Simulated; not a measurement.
System: K3Sb (Fm-3m, No. 225, 4 atoms in the cell; start mp-10159; a measured phase of this formula has another space group). Method: PBEsol (PAW).

Settings: plane-wave cutoff 500 eV, 8×8×8 k mesh, Fermi–Dirac smearing 0.05 eV, scalar-relativistic PAW data made under PBE.

Cell (relaxed at this level):

Space group Fm-3m (No. 225); a = b = c = 8.389 Å, α = β = γ = 90.00°

| atom | site | symmetry | x | y | z |
|---|---|---|---|---|---|
| K | 4b | m-3m | 0.5000 | 0.5000 | 0.5000 |
| K | 8c | -43m | 0.2500 | 0.2500 | 0.2500 |
| Sb | 4a | m-3m | 0.0000 | 0.0000 | 0.0000 |
(The calculation used a cell of 4 atoms; values per cell refer to that cell.)

Predict the band gap.


- band gap: 0.82 eV (on the SCF k mesh)

Note: the relaxation could not lower the start's symmetry, so the cell can be a saddle point above a distorted one.

Spin–orbit coupling is not included; with these elements it can move the gap by several tenths of an eV or more.

The computed numbers hold no vibrational or temperature effects.

Cost on a shared machine: very roughly 50 core-seconds.

A start named mp-… is a Materials Project structure, which need not be a measured phase.

The program is a quantum-chemistry and plane-wave code.
